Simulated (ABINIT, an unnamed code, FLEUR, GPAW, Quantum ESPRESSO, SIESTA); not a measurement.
One structure in several programs: GaN (P6_3mc, 4 atoms in the cell)

Self-consistent single point.

```
GaN
1.0
    3.12037     0.00000     0.00000
   -1.56018     2.70232     0.00000
    0.00000     0.00000     5.08072
Ga N
2 2
Direct
  0.66667   0.33333   0.49908
  0.33333   0.66667   0.99908
  0.66667   0.33333   0.87592
  0.33333   0.66667   0.37592
```

Shared settings, as the unnamed code writes them: kpoints.mp_grid.grid = 3 3 2; scf.occupations.method = fixed. Potentials and cutoffs stand in the table.

```
code                                                                                                                                model  pressure (GPa)  largest force (eV/Å)  gap on the mesh (eV)           cutoff
----------------  -----------------------------------------------------------------------------------------------------------------------  --------------  --------------------  --------------------  ---------------
SIESTA            GGA PBE, numerical atomic orbitals DZP, PseudoDojo PBE standard norm-conserving potentials (rewritten from UPF to PSML)           23.23                 0.064                 2.388      grid 400 Ry
ABINIT                                                                                                        PBE, PAW (JTH v2.0 PBE PAW)           20.64                 0.033                 2.295            26 Ha
Quantum ESPRESSO                                                          PBE, PseudoDojo standard norm-conserving (PBE) pseudopotentials           20.21                 0.029                 2.353            85 Ry
unnamed                                                                                                            PBE, default PAW files           19.41                 0.029                 2.301          default
GPAW                                                                                         PBE, GPAW PAW datasets PBE (gpaw-data 1.0.1)               –                 0.036                 2.437           900 eV
FLEUR                                                                        PBE, all-electron FLAPW (FLEUR), scalar-relativistic valence               –                     –                 2.271  Kmax 4.8 1/bohr
```

A dash marks a value that a program does not give, or that is left out as unsure.

Gaps are read on the mesh.

The spread over the programs that give each value: pressure within 3.82 GPa; largest force within 0.035 eV/Å; gap on the mesh within 0.166 eV.

SIESTA uses small atom-centred bases, whose incompleteness enters pressures, forces and empty levels differently from a plane-wave cutoff. FLEUR treats all electrons, but the usual bases taken here (sphere radii, linearisation, local orbitals, empty states) were not tested for convergence, so the values are no reference for the others. The unnamed code's pressure is given at a fixed set of plane waves, as the other plane-wave codes print theirs; with its correction for the finite basis it is 20.00 GPa (the shift of 0.58 GPa shows how far the cutoff is from converged). The pressure of GPAW is left out as unsure. Its Ga dataset keeps the 3d electrons frozen in the core (3 valence electrons), whereas SIESTA and FLEUR treat them as valence here, so its gap and force also carry that difference. In the pressure, SIESTA (by 3.02) lies more than 1 GPa from the median of the plane-wave programs.

On the base mesh (10 10 5) the same programs gave: the unnamed code pressure 19.21 GPa, gap on the mesh 2.333 eV; Quantum ESPRESSO pressure 20.00 GPa, gap on the mesh 2.385 eV; ABINIT pressure 20.40 GPa, gap on the mesh 2.327 eV; GPAW gap on the mesh 2.473 eV; FLEUR gap on the mesh 2.303 eV; SIESTA pressure 22.92 GPa, gap on the mesh 2.422 eV. SIESTA's largest force is 0.032 eV/Å on this mesh, against 0.064 eV/Å on the coarse one, so its outlying force in the table comes largely from the coarse mesh.

The starting cell comes from a database of computed structures (which also holds hypothetical and non-ambient phases and stackings), without a prior relaxation at this level. Its lattice was rescaled by a random factor within 2.5 % of one.

Left out of this page: CP2K (unsound by tests on forces, stress, charge or solver warnings).

Keys are those of the unnamed code.
